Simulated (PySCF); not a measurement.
PySCF 2.14.0, HF/def2-svp, cosx: Li(HMDS) ([Li][N]([Si](C)(C)C)[Si](C)(C)C), 28 atoms. The geometry is a generated start, not checked to be a minimum at this level.

```python
import time
import numpy
from pyscf import lib
from pyscf import gto, scf, dft, mp, cc, sgx
lib.logger.TIMER_LEVEL = 4
t0 = time.perf_counter()

mol = gto.M(
    atom='''
Li     1.47920000    -0.88940000    -2.01010000
N      0.54710000    -0.27210000    -0.61470000
Si     1.22800000     0.71670000     0.60100000
C      3.10680000     0.39890000     0.44560000
C      0.92090000     2.58010000     0.30000000
C      0.66030000     0.33070000     2.37990000
Si    -1.08120000    -0.77020000    -0.72100000
C     -1.59690000    -2.11170000     0.53750000
C     -2.38340000     0.62190000    -0.65960000
C     -1.12290000    -1.58080000    -2.45830000
H      3.46450000     0.70450000    -0.53720000
H      3.67630000     0.94560000     1.18860000
H      3.32510000    -0.65790000     0.57220000
H      1.31090000     2.89360000    -0.66400000
H     -0.14240000     2.79020000     0.30620000
H      1.38550000     3.19860000     1.06170000
H     -0.39240000     0.56730000     2.49270000
H      1.21080000     0.90240000     3.12030000
H      0.78600000    -0.72170000     2.60820000
H     -2.49840000    -2.63340000     0.23290000
H     -0.80930000    -2.84910000     0.65750000
H     -1.78250000    -1.67260000     1.51140000
H     -2.34660000     1.11780000     0.30440000
H     -2.18750000     1.37070000    -1.41970000
H     -3.39330000     0.25320000    -0.80310000
H     -2.09870000    -1.97700000    -2.71110000
H     -0.40980000    -2.40680000    -2.50020000
H     -0.85610000    -0.84950000    -3.22100000
''',
    basis='def2-svp',
    max_memory=4000,
    verbose=4,
)
mf = scf.RHF(mol)
mf = sgx.sgx_fit(mf, pjs=True)
mf.with_df.dfj = True
mf.chkfile = None
mf.kernel()
print('SCF converged:', mf.converged)
print('E(SCF) = %.10f' % mf.e_tot)
print('basis functions:', mol.nao_nr())
print('integrals held in memory:', getattr(mf, '_eri', None) is not None)
t1 = time.perf_counter()
print('wall of the SCF part: %.3f s' % (t1 - t0))
print('run ended')
```

```bash
OMP_NUM_THREADS=32 OPENBLAS_NUM_THREADS=1 python -u run.py
```

The program reports basis functions: 233, grid points: 92568.

It runs on a single node (Arm Neoverse V2, 96 cores on 1 socket, no SMT, 1 L3 cache group; 94 cores' worth of CPU time may be used).

On 32 threads, 1 BLAS thread this takes 13 s. Wall times, medians of two to five repeats, each run alone on the node (launch to exit). Processes are pinned to neighbouring cores unless said otherwise. The build: PyPI wheel: OpenMP (GNU), a bundled serial OpenBLAS 0.3.3 under its C layer, NumPy's threaded OpenBLAS held to generic ARMv8 kernels, libcint, Libxc; another build can shift the numbers. Scratch files lie in a memory file system.

Q: Speed this job up; the result has to stay within 1.0 meV/atom in energy. Keep to 32 cores.

A: One answer among several that fit: going from two_electron_scheme = COSX exchange (sgx_fit, pjs) with fitted J to two_electron_scheme = exact four-centre integrals, one of the fastest among the values tried that keep the result.

```diff
-mf = sgx.sgx_fit(mf, pjs=True)
-mf.with_df.dfj = True
```

Time: 13 s to 1.7 s (7.8× as fast). These two results differ by: energy 0.15 meV/atom. Others tried: two_electron_scheme = exact four-centre integrals, mol.max_memory = 200000 MB, aux = not set, mf.with_df.grids_level_i = not set, mf.with_df.grids_level_f = not set (1.7 s); two_electron_scheme = density fitting of J alone, exact K, aux = chosen by PySCF (default), mf.with_df.grids_level_i = not set, mf.with_df.grids_level_f = not set (2.3 s); two_electron_scheme = density fitting, aux = chosen by PySCF (default), mf.with_df.grids_level_i = not set, mf.with_df.grids_level_f = not set (2.6 s); two_electron_scheme = density fitting, aux = def2-universal-jkfit, mf.with_df.grids_level_i = not set, mf.with_df.grids_level_f = not set (2.6 s); two_electron_scheme = density fitting, aux = autoaux, mf.with_df.grids_level_i = not set, mf.with_df.grids_level_f = not set (3.7 s); two_electron_scheme = COSX exchange (sgx_fit, pjs) with fitted J, aux = chosen by PySCF (default), mf.with_df.grids_level_i = 1, mf.with_df.grids_level_f = 1 (7.1 s); two_electron_scheme = exact four-centre integrals, mol.max_memory = 500 MB, aux = not set, mf.with_df.grids_level_i = not set, mf.with_df.grids_level_f = not set (13 s); two_electron_scheme = COSX exchange (sgx_fit, pjs=False) with fitted J, aux = chosen by PySCF (default), mf.with_df.grids_level_i = 2 (default), mf.with_df.grids_level_f = 2 (default) (14 s); two_electron_scheme = COSX exchange (sgx_fit, pjs) with fitted J, aux = chosen by PySCF (default), mf.with_df.grids_level_i = 1, mf.with_df.grids_level_f = 3 (19 s). Launch, exit and the like take 0.44 s of the 1.7 s. 3 planned settings were not run, for want of time.
